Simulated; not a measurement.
Short convergence ladders for CaGaGeH (P3m1, 4 atoms in the cell)

```
CaGaGeH
1.0
    4.13215     0.00000     0.00000
   -2.06607     3.57854     0.00000
    0.00000     0.00000     4.77483
Ca Ga Ge H
1 1 1 1
Direct
  0.33333   0.66667   0.01048
  0.00000   0.00000   0.56511
  0.66667   0.33333   0.42438
  0.00000   0.00000   0.92930
```

Base method: LDA (PW92), default PAW files made with PBE (plane waves).

Base settings: basis.ecutwfc = 420 eV; kpoints.mp_grid.grid = 7 7 5; hamiltonian.xc = lda; hamiltonian.pseudopotentials = {kind: paw} (the program's default PAW files); scf.occupations.method = fixed.

The count of work is k-points × plane waves × bands × iterations; it is no time. Core times come from one kind of shared machine, to one figure; runs under 30 s give none.

**The cutoff for other potential files**

Level: DFT, LDA (PW92), plane waves, harder PAW files (source: dft) made with PBE.

In this ladder: hamiltonian.pseudopotentials = {kind: paw, source: dft}.

The second cell is the first with its lattice scaled by 0.98.

The mesh stays at the base's, so the ladder's end is converged at best in this setting alone.

The first pressure column holds the program's estimate of the finite-basis (Pulay) stress, which hides part of the cutoff error; the other is without it.

Only quantities that move along the ladder and can be compared are tabulated.

| basis.ecutwfc | free energy less the last step's (meV/atom) | energy of the compressed cell less the first (meV/atom) | pressure (GPa) | pressure without the Pulay estimate (GPa) | largest difference of a force vector from the last step's (eV/Å) | count of work / last | core time / last (rough) |
|---|---|---|---|---|---|---|---|
| 460 eV | 11390.09 | 5.51 | -4.80 | -584.61 | 0.049 | 0.10 | – |
| 560 eV | 1797.83 | -15.60 | -4.04 | -118.27 | 0.026 | 0.14 | – |
| 715 eV | 90.65 | -15.82 | -4.10 | -11.94 | 0.002 | 0.20 | – |
| 865 eV | 4.12 | -15.72 | -4.08 | -4.51 | 0.000 | 0.28 | – |
| 1020 eV | 0.60 | -15.71 | -4.08 | -4.10 | 0.000 | 0.35 | – |
| 1225 eV | 0.26 | -15.72 | -4.08 | -4.09 | 0.000 | 0.47 | 0.5 |
| 1530 eV | 0.09 | -15.72 | -4.08 | -4.08 | 0.000 | 0.65 | 0.6 |
| 2040 eV | 0.00 | -15.72 | -4.08 | -4.08 | 0.000 | 1.0 | 1 |

Coarsest basis.ecutwfc that holds the forces within 0.005 eV/Å of the last step, with all finer ones: 715 eV, at 0.20 of the last step's count of work; the step before is off by 0.026 eV/Å.

Coarsest basis.ecutwfc that holds the pressure within 0.2 GPa of the last step, with all finer ones: 560 eV, at 0.14 of the last step's count of work; the step before is off by 0.72 GPa.

Coarsest basis.ecutwfc that holds the free energy within 0.5 meV/atom of the last step, with all finer ones: 1225 eV; the step before is off by 0.60 meV/atom.

The energy difference between the two cells stays within 1 meV/atom of the last step's from 560 eV on, the total only from 1020 eV on: much of the error is common to both cells and cancels.

At the lowest cutoff the pressure without the Pulay estimate lies 581 GPa under the last step's, the usual sign of Pulay stress in an incomplete plane-wave basis.

**The density cutoff**

The second cell is the first with its lattice scaled by 0.98.

The mesh stays at the base's, so the ladder's end is converged at best in this setting alone.

Only quantities that move along the ladder and can be compared are tabulated.

| basis.ecutrho_ratio | free energy less the last step's (meV/atom) | energy of the compressed cell less the first (meV/atom) | pressure (GPa) |
|---|---|---|---|
| 2 | -12.06 | -15.28 | -3.45 |
| 3 | -0.22 | -15.80 | -4.08 |
| 4 | 0.00 | -15.81 | -4.09 |
| 5 | 0.00 | -15.81 | -4.09 |
| 6 | 0.00 | -15.81 | -4.09 |
| 8 | 0.00 | -15.81 | -4.09 |
| 10 | 0.00 | -15.81 | -4.09 |
| 12 | 0.00 | -15.81 | -4.09 |
| 16 | 0.00 | -15.81 | -4.09 |

Coarsest basis.ecutrho_ratio that holds the energy of the compressed cell less the first within 0.2 meV/atom of the last step, with all finer ones: 3; the step before is off by 0.53 meV/atom.

Coarsest basis.ecutrho_ratio that holds the pressure within 0.5 GPa of the last step, with all finer ones: 3; the step before is off by 0.64 GPa.

Coarsest basis.ecutrho_ratio that holds the free energy within 0.5 meV/atom of the last step, with all finer ones: 3; the step before is off by 12 meV/atom.

The energy difference between the two cells stays within 1 meV/atom of the last step's from 2 on, the total only from 3 on: much of the error is common to both cells and cancels.

**The relaxed cell against the cutoff**

On CaGaGeH (P3m1, 4 atoms in the cell): atoms on their sites.

In this ladder: relax = cell and atoms.

The mesh stays at the base's, so the ladder's end is converged at best in this setting alone.

Only quantities that move along the ladder and can be compared are tabulated.

| basis.ecutwfc | relaxed volume (Å³/atom) | relaxation steps | core time / last (rough) |
|---|---|---|---|
| 250 eV | 16.273 | 73 | 2 |
| 295 eV | 16.241 | 24 | 0.7 |
| 355 eV | 16.259 | 10 | 0.4 |
| 420 eV | 16.247 | 8 | 0.4 |
| 505 eV | 16.245 | 8 | 0.5 |
| 630 eV | 16.242 | 8 | 0.7 |
| 840 eV | 16.242 | 8 | 1 |

Coarsest basis.ecutwfc that holds the relaxed volume within 0.016 Å³/atom of the last step, with all finer ones: 420 eV, at about 0.4 of the last step's time; the step before is off by 0.018 Å³/atom.

On the base run: the starting cell comes from a database of computed structures (which also holds hypothetical and non-ambient phases and stackings), without a prior relaxation at this level. Its lattice was rescaled by up to half a per cent. One atom was moved a little off its site on purpose.

Left out of this page: 1 run of the series failed or unconverged.

Keys are those of the program.
